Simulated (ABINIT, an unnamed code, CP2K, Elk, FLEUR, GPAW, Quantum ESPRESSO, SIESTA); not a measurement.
a sheet of ZrS₂ (3 atoms in the cell) computed with different codes at matched settings

Self-consistent single point.

```yaml
crystal:
  lattice:
    - [3.62137, 0.00000, 0.00000]
    - [-1.81068, 3.13620, 0.00000]
    - [0.00000, 0.00000, 16.94733]
  atoms:
    - { symbol: Zr, position: [0.00000, 0.00000, 0.50000] }
    - { symbol: S, position: [0.33333, 0.66667, 0.58696] }
    - { symbol: S, position: [0.66667, 0.33333, 0.41304] }
```

All programs got the same cell, k-point mesh and kind of occupations (in the unnamed code's words: kpoints.mp_grid.grid = 6 6 1; scf.occupations.method = gaussian; scf.occupations.width = 0.05 eV); potentials, basis and cutoffs are each program's usual ones.

```json
[
 {"code": "Elk", "model": "PBE, all-electron FP-LAPW, Elk's shipped species files, APW+lo basis with extra local orbitals", "largest force (eV/Å)": "–", "gap on the mesh (eV)": "0.966", "k-points": "7", "cutoff": "rgkmax 7.5"},
 {"code": "Quantum ESPRESSO", "model": "PBE, PseudoDojo standard norm-conserving (PBE) pseudopotentials", "largest force (eV/Å)": "0.045", "gap on the mesh (eV)": "0.994", "k-points": "7", "cutoff": "70 Ry"},
 {"code": "FLEUR", "model": "PBE, all-electron FLAPW (FLEUR, film geometry), scalar-relativistic valence", "largest force (eV/Å)": "0.042", "gap on the mesh (eV)": "1.002", "k-points": "7", "cutoff": "Kmax 4.6 1/bohr"},
 {"code": "unnamed code", "model": "PBE, default PAW files", "largest force (eV/Å)": "0.037", "gap on the mesh (eV)": "0.998", "k-points": "7", "cutoff": "default"},
 {"code": "SIESTA", "model": "GGA PBE, numerical atomic orbitals DZP, PseudoDojo PBE standard norm-conserving potentials (rewritten from UPF to PSML)", "largest force (eV/Å)": "0.131", "gap on the mesh (eV)": "0.802", "k-points": "22", "cutoff": "grid 400 Ry"},
 {"code": "GPAW", "model": "PBE, GPAW PAW datasets PBE (gpaw-data 1.0.1)", "largest force (eV/Å)": "0.011", "gap on the mesh (eV)": "–", "k-points": "7", "cutoff": "600 eV"},
 {"code": "ABINIT", "model": "PBE, norm-conserving pseudopotentials (PseudoDojo nc-sr-05 PBE standard)", "largest force (eV/Å)": "0.045", "gap on the mesh (eV)": "0.994", "k-points": "7", "cutoff": "66 Ry"},
 {"code": "CP2K", "model": "PBE, GPW, DZVP-MOLOPT-SR-GTH basis, GTH-PBE potentials (GTH_POTENTIALS)", "largest force (eV/Å)": "0.012", "gap on the mesh (eV)": "0.996", "k-points": "20", "cutoff": "grid 500 Ry"}
]
```

A dash marks a value that a program does not give, or that is left out as unsure.

No gap is tabulated for GPAW: it is not read from that output, or partly filled or unconverged empty levels leave it unsure.

Gaps are read on the mesh.

The spread over the programs that give each value: largest force within 0.120 eV/Å; gap on the mesh within 0.200 eV.

The starting cell was generated: these elements placed on a structure prototype, without a prior relaxation; it need not be a known phase or ordering of this composition. Its lattice was rescaled in the plane by a random factor within 2.5 % of one.

Q: Why do the programs differ, and what cannot be compared?

A: Differences of this kind can come from the potentials, where these differ, and from what each basis and cutoff leave unconverged. The zero of total energies and Fermi levels follows the potentials and each program's conventions, so they are not compared here. SIESTA and CP2K use small atom-centred bases, whose incompleteness enters pressures, forces and empty levels differently from a plane-wave cutoff. Elk and FLEUR treat all electrons, but the usual bases taken here (sphere radii, linearisation, local orbitals, empty states) were not tested for convergence, so the values are no reference for the others. The programs reduce the same mesh by symmetry to different extents, which changes the work and not the result. In the gap, SIESTA (by 0.192) lies more than 0.12 eV from the median of the plane-wave programs. In the force vectors, SIESTA (by 0.090) lies more than 0.08 eV/Å from the median of the plane-wave programs.

The unnamed code is an electronic-structure program.

Keys are those of the unnamed code.
